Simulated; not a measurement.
CdTe (I-4m2), r2SCAN with spin-orbit coupling, rigid bands: Condition of this run: uniaxial stress along [001] of -0.5 GPa (compression positive) (the target of the relaxation). band gap 0.96 eV, N_c = 7.18e17 cm⁻³ and N_v = 8.02e18 cm⁻³ at 300 K, conductivity masses along z (a = (0.00, 3.22, 3.31) Å; b = (3.22, 0.00, 3.31) Å; c = (3.22, 3.22, 0.00) Å) of 0.0989 mₑ (electrons) and 0.595 mₑ (holes). Take k_BT = 0.02585 eV.

Task: What thermal injection velocity √(2k_BT/πm) limits a ballistic channel along the direction named?

Result: 1.71e7 cm/s for electrons and 6.97e6 cm/s for holes, a ratio of √(m_h/m_e) = 2.45, for dilute carriers.

Task: A film of it is 8 nm thick, with its normal along the direction named. Estimate the confinement energies in an infinite well.

Result: ħ²π²/(2m t²) = 0.376 eV·nm²/(m/mₑ × t²) gives 59.4 meV for electrons and 9.87 meV for holes, so the gap would widen to about 1.03 eV. Finite barriers and nonparabolic bands lower this, and with several valleys or bands the heaviest mass along the normal sets the lowest level, not this average.

Task: Find the intrinsic carrier density and the intrinsic Fermi level.

Result: n_i = √(N_c N_v) exp(−E_g/2k_BT) = 2.40e18 × exp(−18.57) = 2.1e10 cm⁻³. The level lies (k_BT/2) ln(N_v/N_c) = 31 meV from mid-gap (positive towards the conduction band). Each 0.1 eV added to the gap lowers n_i by a factor of 6.9.

Rigid, parabolic bands with the computed gap; masses take one relaxation time for all states. Geometry: cell and atoms relaxed with PBEsol.
